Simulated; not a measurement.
The parent structure is MoSe$_{2}$ in the 2H-MoS2 type structure (space group P6_3/mmc, No. 194; a = 3.2278 Å, c = 12.3469 Å; layered, stacked along the Cartesian z axis).

One thing is altered: the layers are restacked (two layers a cell, second turned by 180° and shifted by a/√3 one way, start P6_3/mmc; a/√3 is a third of the long diagonal of a hexagonal layer's cell, and shifts in brackets are in units of the in-plane vectors) and relaxed. Here the facing Se atoms of neighbouring layers sit directly on top of each other, and the relaxed cell has c = 13.58 Å.

Levels (PAW): PBEsol-D3(BJ) (420 eV, scalar-relativistic without spin-orbit coupling); r2SCAN (500 eV, without spin-orbit coupling); HSE06 (420 eV, scalar-relativistic without spin-orbit coupling).

One geometry, relaxed with PBEsol-D3(BJ), under each level:

```json
[
 {"level": "PBEsol-D3(BJ)", "band gap": "1.02 eV"},
 {"level": "r2SCAN", "band gap": "1.17 eV"},
 {"level": "HSE06", "band gap": "[?]"}
]
```

Q: Give the withheld HSE06 results.

A: 
- HSE06, band gap: 1.58 eV

Single points use the geometry relaxed with PBEsol-D3(BJ). The hybrid gap comes from the SCF mesh plus the semilocal run's edge points and a few special points and is an upper bound. Whether these cells are dynamically stable was not tested.
